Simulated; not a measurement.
Quick settings and what they miss: Ge2Mo (P1, 3 atoms in the cell)

Self-consistent single point.

```
Ge2Mo
1.0
   -1.66010     1.66010     4.09319
    1.66010    -1.66010     4.09319
    1.66010     1.66010    -4.09319
Ge Mo
2 1
Direct
  0.66652   0.65037   0.99746
  0.33740   0.34168   0.00117
  0.99608   0.00796   0.00137
```

Level of theory: LDA (PW92), default PAW files made with PBE (plane waves).

Base settings: basis.ecutwfc = 420 eV; kpoints.mp_grid.grid = 8 8 11; hamiltonian.xc = lda; hamiltonian.pseudopotentials = {kind: paw} (the program's default PAW files); scf.occupations.method = cold; scf.occupations.width = 0.272 eV.

Tight run (finer mesh or higher cutoff; not a proven limit): basis.ecutwfc: 420 eV → 590 eV; kpoints.mp_grid.grid: 8 8 11 → 11 11 15; scf.convergence.dr2_threshold: default (1e-07 eV) → 1e-09 eV. It gave Fermi level (on the code's own zero) 16.67 eV; pressure -5.49 GPa; largest force (vector length) 0.451 eV/Å.

Quick runs, as changes from the base:
- A: the base itself
- B: kpoints.mp_grid.grid: 8 8 11 → 4 4 4
- C: basis.ecutwfc: 420 eV → 335 eV; kpoints.mp_grid.grid: 8 8 11 → 2 2 2
- D: basis.ecutwfc: 420 eV → 250 eV; kpoints.mp_grid.grid: 8 8 11 → 3 3 3
- E: basis.ecutwfc: 420 eV → 335 eV; kpoints.mp_grid.grid: 8 8 11 → 6 6 6; kpoints.mp_grid.shift: default → 0.5 0.5 0.5
- F: basis.ecutwfc: 420 eV → 210 eV; kpoints.mp_grid.grid: 8 8 11 → 4 4 4; scf.convergence.dr2_threshold: default (1e-07 eV) → 0.0001 eV

Energies are extrapolated to zero smearing width, which holds to low order in the width alone.

The count of work is k-points × plane waves × bands × iterations; it is no time. 

Pressures in the table are the program's without its Pulay estimate, at a fixed set of plane waves; the tight run's value above holds the estimate.

The starting cell comes from a database of computed structures (which also holds hypothetical and non-ambient phases and stackings), without a prior relaxation at this level. Its atoms were displaced at random from the sites of space group no. 139. Spin polarisation is off. In the base run, with a pressure of about -5 GPa the cell is away from its equilibrium volume at this level.

```tsv
run	energy less tight (meV/atom)	pressure less tight (GPa)	largest miss in a force vector (eV/Å)	count of work / tight
A	1.3	-0.04	0.002	0.20
B	6.7	0.12	0.112	0.018
C	83.3	-1.67	0.129	0.0026
D	1094.0	-72.80	0.204	0.0035
E	15.5	-2.17	0.007	0.035
F	4741.1	-261.12	0.267	0.0051
```

Among the runs at the tight run's level, the energy misses run from 1.3 to 4741.1 meV/atom.

Keys are those of the program.
